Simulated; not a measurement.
A self-consistent single point of Li₂Ga (Cmcm, 6 atoms in the cell) with the unnamed code.

Level of theory: PBEsol, PAW files made with PBE (plane waves; the unnamed code).

```xyz
6
Lattice="2.2119 -4.6041 0.0000 2.2119 4.6041 0.0000 0.0000 0.0000 4.2488" Properties=species:S:1:pos:R:3 pbc="T T T"
Li     2.2119     0.7542     1.0622
Li     2.2119    -0.7542     3.1866
Li     2.2119     2.3891     3.1866
Li     2.2119    -2.3891     1.0622
Ga     2.2119     3.8911     1.0622
Ga     2.2119    -3.8911     3.1866
```

Reference input (self-consistent single point, DFT, LDA (PW92), plane waves, PAW files made with PBE): basis.ecutwfc = 420 eV; kpoints.mp_grid.grid = 6 6 5; hamiltonian.xc = lda; hamiltonian.pseudopotentials = {kind: paw} (the program's default PAW files); scf.occupations.method = fermi_dirac; scf.occupations.width = 0.1 eV. This run's input differs from it in these lines:

Unnamed-code input:
```diff
@@ -17,3 +17,3 @@
 hamiltonian:
-  xc: lda
+  xc: pbesol
   pseudopotentials: { paw: { folder: ./paw }, kind: paw }
```

Output, abridged:

```
SCF iter   1: F=—  HF=-8300.795856 eV  |F-HF|=—  |Δ(HF+E_count)|=         —  Δρ=3.42e-2  dr2=1.58e0  ethr=3.10e-3  ⟨swp⟩=5.8  Hψ=4376  notcnv=0  defer=2
all-band conjugate gradients solve this SCF's bands
preconditioner: auto → Kerker (q_TF=auto, 2.379 Å⁻¹)
SCF iter   2: F=—  HF=-8300.308275 eV  |F-HF|=—  |Δ(HF+E_count)|=   4.88e-1  Δρ=2.19e-2  dr2=3.53e-1  ethr=3.10e-3  ⟨swp⟩=2.1  Hψ=2102  notcnv=0  defer=8
   [... lines left out ...]
SCF iter   5: F=—  HF=-8300.207646 eV  |F-HF|=—  |Δ(HF+E_count)|=   8.76e-4  Δρ=4.82e-4  dr2=2.19e-4  ethr=3.10e-6  ⟨swp⟩=2.0  Hψ=1594  notcnv=0  defer=8
SCF iter   6: F=—  HF=-8300.207570 eV  |F-HF|=—  |Δ(HF+E_count)|=   7.57e-5  Δρ=9.22e-5  dr2=1.12e-5  ethr=5.75e-7  ⟨swp⟩=2.0  Hψ=1552  notcnv=0  defer=8
SCF iter   7: F=—  HF=-8300.207572 eV  |F-HF|=—  |Δ(HF+E_count)|=   1.33e-6  Δρ=3.74e-5  dr2=2.87e-6  ethr=2.95e-8  ⟨swp⟩=2.3  Hψ=1565  notcnv=0  defer=8
SCF iter   8: F=-8300.207571 eV  HF=-8300.207571 eV  |F-HF|=3.03e-8  |Δ(HF+E_count)|=   8.03e-7  Δρ=1.03e-5  dr2=9.79e-8  ethr=2.63e-10  ⟨swp⟩=4.2  Hψ=3862  notcnv=0
SCF 1 converged in 8 iterations: F = -8300.207571 eV  dr2 = 9.79e-8
Free energy (F): -8300.207571 eV
Internal energy: -8300.157277 eV  (E = F + TS)
E sigma→0 (E₀):  -8300.182424 eV
Entropy (-TS):   -0.050294 eV (-8.382 meV/atom)
Fermi energy:    5.597447 eV
--- Forces (eV/Å), atoms counted from 1 ---
  atom   1  Li     0.00000000     0.18328592     0.00000000
  atom   2  Li     0.00000000    -0.18328592     0.00000000
  atom   3  Li     0.00000000    -0.02086802     0.00000000
  atom   4  Li     0.00000000     0.02086802     0.00000000
  atom   5  Ga     0.00000000    -0.16465776     0.00000000
  atom   6  Ga     0.00000000     0.16465776     0.00000000
--- Stress (GPa, compression-positive) ---
        1.014680       0.000000       0.000000
        0.000000       2.272945       0.000000
        0.000000       0.000000       1.513721
  P = ⅓ Tr σ = 1.6004 GPa (16.004 kbar)
  The stress holds the Pulay correction. Without it, at fixed plane waves, as pw.x and ABINIT print it: P = 1.5850 GPa
```

The run converged in 8 iterations. Against the reference run the pressure goes from -0.67 to 1.60 GPa and the largest force goes from 0.149 to 0.183 eV/Å.

The starting cell comes from a database of computed structures (which also holds hypothetical and non-ambient phases and stackings), without a prior relaxation at this level. Its lattice was rescaled by a random factor within 2.5 % of one. The unnamed code's pressure includes its estimate of the finite-basis (Pulay) stress.
